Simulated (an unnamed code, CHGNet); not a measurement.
**Os (hcp), prismatic {10-10} plane, cut in the gap of 0.80 Å, slip along 1/3<11-20>**

One fault in a tilted periodic cell of 12 layers (14.312 Å high, held); atoms relax along the normal alone, which with the held height raises the peaks somewhat. Slip vector 2.754 Å long. Levels: PBE (unnamed code, plane waves, PAW) and the machine-learned potential CHGNet 0.3.0.

Spin-orbit coupling is left out.

| fraction of slip | CHGNet γ (mJ/m²) | PBE γ (mJ/m²) |
|---|---|---|
| 0.000 | 0 | 0 |
| 0.083 | 145 | 404 |
| 0.167 | 555 | … |
| 0.250 | 1060 | 2380 |
| 0.333 | 1620 | 3060 |
| 0.417 | 2100 | 3540 |
| 0.500 | 2300 | … |
| 0.583 | 2100 | 3540 |
| 0.667 | 1620 | 3060 |
| 0.750 | 1060 | 2380 |
| 0.833 | 555 | … |
| 0.917 | 145 | 403 |

Task: Some entries are withheld; supply them.

Result: 
- 0.167, PBE γ (mJ/m²): 1370
- 0.500, PBE γ (mJ/m²): 3750
- 0.833, PBE γ (mJ/m²): 1370

At the PBE peak CHGNet gives 61 % of the PBE energy.
